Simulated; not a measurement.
```yaml
crystal:
  lattice:
    - [2.85666, 0.00000, 0.00000]
    - [-1.42833, 2.47394, 0.00000]
    - [0.00000, 0.00000, 16.44546]
  atoms:
    - { symbol: Al, position: [0.00000, 0.00000, 0.00080] }
    - { symbol: Al, position: [0.66667, 0.33333, 0.14363] }
    - { symbol: Al, position: [0.33333, 0.66667, 0.28495] }
    - { symbol: Al, position: [0.00000, 0.00000, 0.42778] }
    - { symbol: Al, position: [0.33333, 0.66667, 0.57184] }
    - { symbol: Al, position: [0.00000, 0.00000, 0.71429] }
    - { symbol: Al, position: [0.66667, 0.33333, 0.85673] }
```

All values below come from PBE (plane waves to 420 eV, PAW). Spin–orbit coupling is left out. Its k-point mesh 27×27×7, Fermi–Dirac width 0.1 eV.

Which polytype is this, and how does it compare with the cubic form?

Al 7H (hcchhch), stacking ACBABAC, hexagonality 57 %, space group P-3m1 (a stacking that need not occur in nature); +15 meV/atom against 3C, layer spacing over a = 0.8224 (ideal 0.8165).
